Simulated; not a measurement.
Base system: CdSe in the zinc blende structure (space group F-43m, No. 216; a = 6.1964 Å). Axes: x, y, z lie along the cube axes.

Computed with an electronic-structure code, PBE, PAW, cutoff 420 eV, no SOC.

For the base:

* **Valence-band top at Γ**: 0.00, 0.00, 0.00 eV

Perturbation: the cell is compressed by 2.50 % along z with no lateral relaxation; the atoms relax in the strained cell.

**Question.** What happens to the energy relative to the base and valence-band top at Γ?

**Answer.** The energy rises by 3.3 meV/atom; the valence-band top at Γ (three highest levels, from the VBM) goes from 0.00, 0.00, 0.00 eV to 0.00, -0.07, -0.07 eV.

The levels and masses belong to the bands next to the band gap. Whether these cells are dynamically stable was not tested.
